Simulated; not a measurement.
Start of a relaxation of (GaP)4/(GaAs)4 wurtzite (10-10) superlattice on GaAs (GaP and GaAs held in this type, which need not be the stable form):

```yaml
crystal:
  lattice:
    - [4.05029, 0.00000, 0.00000]
    - [0.00000, 6.67414, 0.00000]
    - [0.00000, 0.00000, 27.04994]
  atoms:
    - { symbol: Ga, position: [0.00000, 0.00000, 0.00000] }
    - { symbol: P, position: [0.00000, 0.37600, 0.00000] }
    - { symbol: Ga, position: [0.50000, 0.50000, 0.04013] }
    - { symbol: P, position: [0.50000, 0.87600, 0.04013] }
    - { symbol: Ga, position: [0.50000, 0.00000, 0.12038] }
    - { symbol: P, position: [0.50000, 0.37600, 0.12038] }
    - { symbol: Ga, position: [0.00000, 0.50000, 0.16050] }
    - { symbol: P, position: [0.00000, 0.87600, 0.16050] }
    - { symbol: Ga, position: [0.00000, 0.00000, 0.24075] }
    - { symbol: P, position: [0.00000, 0.37600, 0.24075] }
    - { symbol: Ga, position: [0.50000, 0.50000, 0.28087] }
    - { symbol: P, position: [0.50000, 0.87600, 0.28087] }
    - { symbol: Ga, position: [0.50000, 0.00000, 0.36113] }
    - { symbol: P, position: [0.50000, 0.37600, 0.36113] }
    - { symbol: Ga, position: [0.00000, 0.50000, 0.40125] }
    - { symbol: P, position: [0.00000, 0.87600, 0.40125] }
    - { symbol: Ga, position: [0.00000, 0.00000, 0.48458] }
    - { symbol: As, position: [0.00000, 0.37600, 0.48458] }
    - { symbol: Ga, position: [0.50000, 0.50000, 0.52779] }
    - { symbol: As, position: [0.50000, 0.87600, 0.52779] }
    - { symbol: Ga, position: [0.50000, 0.00000, 0.61421] }
    - { symbol: As, position: [0.50000, 0.37600, 0.61421] }
    - { symbol: Ga, position: [0.00000, 0.50000, 0.65742] }
    - { symbol: As, position: [0.00000, 0.87600, 0.65742] }
    - { symbol: Ga, position: [0.00000, 0.00000, 0.74383] }
    - { symbol: As, position: [0.00000, 0.37600, 0.74383] }
    - { symbol: Ga, position: [0.50000, 0.50000, 0.78704] }
    - { symbol: As, position: [0.50000, 0.87600, 0.78704] }
    - { symbol: Ga, position: [0.50000, 0.00000, 0.87346] }
    - { symbol: As, position: [0.50000, 0.37600, 0.87346] }
    - { symbol: Ga, position: [0.00000, 0.50000, 0.91667] }
    - { symbol: As, position: [0.00000, 0.87600, 0.91667] }
```

Method: PBE (plane waves to 420 eV, PAW). Spin–orbit coupling is left out. Its k-point mesh 8×5×1, Fermi–Dirac width 0.01 eV.

Held fixed: cell quantities a, b, angles; free forces relaxed under 0.02 eV/Å.

Q: What does it relax into, and how much energy is released?

A: The energy falls by 0.183 eV, and the end has space group Pmc2_1, which the start had and the run cannot lower.

```yaml
crystal:
  lattice:
    - [4.05029, 0.00000, 0.00000]
    - [0.00000, 6.67414, 0.00000]
    - [0.00000, 0.00000, 27.20208]
  atoms:
    - { symbol: Ga, position: [0.00000, 0.00800, 0.99951] }
    - { symbol: P, position: [0.00000, 0.37701, 0.99979] }
    - { symbol: Ga, position: [0.50000, 0.50601, 0.03879] }
    - { symbol: P, position: [0.50000, 0.87715, 0.03784] }
    - { symbol: Ga, position: [0.50000, 0.00512, 0.11999] }
    - { symbol: P, position: [0.50000, 0.37704, 0.12105] }
    - { symbol: Ga, position: [0.00000, 0.50527, 0.16013] }
    - { symbol: P, position: [0.00000, 0.87691, 0.15895] }
    - { symbol: Ga, position: [0.00000, 0.00527, 0.24112] }
    - { symbol: P, position: [0.00000, 0.37691, 0.24230] }
    - { symbol: Ga, position: [0.50000, 0.50512, 0.28126] }
    - { symbol: P, position: [0.50000, 0.87704, 0.28020] }
    - { symbol: Ga, position: [0.50000, 0.00601, 0.36246] }
    - { symbol: P, position: [0.50000, 0.37715, 0.36341] }
    - { symbol: Ga, position: [0.00000, 0.50800, 0.40174] }
    - { symbol: P, position: [0.00000, 0.87701, 0.40146] }
    - { symbol: Ga, position: [0.00000, 0.99520, 0.48454] }
    - { symbol: As, position: [0.00000, 0.37164, 0.48667] }
    - { symbol: Ga, position: [0.50000, 0.49728, 0.52953] }
    - { symbol: As, position: [0.50000, 0.87188, 0.52815] }
    - { symbol: Ga, position: [0.50000, 0.99784, 0.61416] }
    - { symbol: As, position: [0.50000, 0.37185, 0.61535] }
    - { symbol: Ga, position: [0.00000, 0.49784, 0.65820] }
    - { symbol: As, position: [0.00000, 0.87194, 0.65713] }
    - { symbol: Ga, position: [0.00000, 0.99784, 0.74305] }
    - { symbol: As, position: [0.00000, 0.37194, 0.74412] }
    - { symbol: Ga, position: [0.50000, 0.49784, 0.78709] }
    - { symbol: As, position: [0.50000, 0.87185, 0.78590] }
    - { symbol: Ga, position: [0.50000, 0.99728, 0.87172] }
    - { symbol: As, position: [0.50000, 0.37188, 0.87310] }
    - { symbol: Ga, position: [0.00000, 0.49520, 0.91671] }
    - { symbol: As, position: [0.00000, 0.87164, 0.91458] }
```
